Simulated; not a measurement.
H2O on Si(100)-2x1:H with two bare dimers

Substrate model: Si(100) 2x1 dimer surface, one row of 4 dimers, 5 layers, bottom layer H-capped and fixed, every top atom capped by H; cell 7.7 x 15.3 Å; H removed to leave two bare dimers; about 5 Å thick over the host's atoms, 24 atoms held; the lower dihydride is canted and the layers over it are shifted sideways by a few tenths of an Å, alike in all states. Calculation: PBE-D3(BJ) (plane waves to 420 eV, PAW). k mesh 2 x 1 x 1. The slab states were run without spin polarisation. Results hold for this slab, coverage and mesh. Each barrier is the saddle point's height over the relaxed start (climbing-image NEB, finished by a saddle search where needed); no vibrational corrections are included. The saddle order is not shown. The ends were relaxed from one prepared geometry each.

| step | adsorption (eV) | barrier (eV) | reaction energy (eV) | product desorption (eV) | outcome |
|---|---|---|---|---|---|
| the adsorbed fragment of H2O loses a further H to the nearest free site, starting from the product of an earlier step (H2O dissociates at its O-H bond, O on Si and H on Si (intradimer)) | - | 1.60 | 1.02 | - | single barrier |
| the adsorbed fragment of H2O loses a further H to the second nearest free site, starting from the product of an earlier step (H2O dissociates at its O-H bond, O on Si and H on Si (intradimer)) | - | - | 0.92 | - | the path is no single step: it dips on the way, to +1.05 eV against the start (images of the band, not relaxed states; only the highest image climbs, so other tops are lower bounds), and its highest point lies 2.08 eV over the start, 2.08 eV over the lowest state before it and 1.16 eV over the lowest state after it; reaction energy between the relaxed ends +0.92 eV |

A negative sign marks an exothermic change. Adsorption energies are against the free molecule and the surface state that the step starts from.

Tried once and not found as planned:
- the adsorbed H takes a H ligand off the fragment of H2O and the pair desorbs: the geometry prepared as its product fell back to the start.
